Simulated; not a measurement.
Start from CdSe in the wurtzite structure (space group P6_3mc, No. 186; a = 4.302 Å, c = 7.021 Å).

Calculations: PBEsol (plane waves to 420 eV, PAW, no spin-orbit coupling), earlier PAW set.

One change was made to it. Results:

```tsv
quantity	base	after
lattice parameter a	4.302 Å	4.124 Å
band gap	0.54 eV	1.09 eV
c/a ratio	1.632	1.627
```

Which of these changes matches the shifts?
A. Cd → Sn
B. Se → S
C. Cd → In

B, Se → S. For comparison, the band gap in the other runs: Cd → Sn gives 0.33 eV; Cd → In gives zero.

Stability against distortions was not tested. As relaxed here, SnSe and InSe are hypothetical phases, not in the database extracts checked. All final runs are without spin polarisation. SnSe and InSe changed shape or symmetry markedly on relaxing and may have left the parent's structure type.

The program is a quantum-chemistry and plane-wave code.
